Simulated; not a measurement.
Given:

A slab with vacuum along the third vector:

```
CELL_PARAMETERS angstrom
      3.89494     0.00000     0.00000
      0.00000     3.89494     0.00000
      0.00000     0.00000    27.50000
ATOMIC_POSITIONS crystal
  P  0.00000 0.50000 0.30152
  Al 0.50000 0.50000 0.34951
  P  0.50000 0.00000 0.40043
  Al 0.00000 0.00000 0.44973
  P  0.00000 0.50000 0.50000
  Al 0.50000 0.50000 0.55027
  P  0.50000 0.00000 0.59957
  Al 0.00000 0.00000 0.65049
  P  0.00000 0.50000 0.69848
```

Set-up: 9 atoms, Al4P5, 11.0 Å thick at the start; mesh 7x7x1; 0.025 eV smearing; dipole correction on; all atoms relaxed; start symmetry kept, larger cells not searched; spin-polarised from one start with parallel moments (other orders not tried), ending with about 0.7 μB a cell, a value that depends on the mesh; orders that need a larger cell were not tried, no spin-orbit, no U. The slab shows no gap on its mesh.

Task: What is the computed ionisation potential (bulk valence edge below the top vacuum level) (PBE run with an electronic-structure code)?

Result: 6.47 eV

Task: Give the work function of the top face at the level PBE.

Result: 6.36 eV
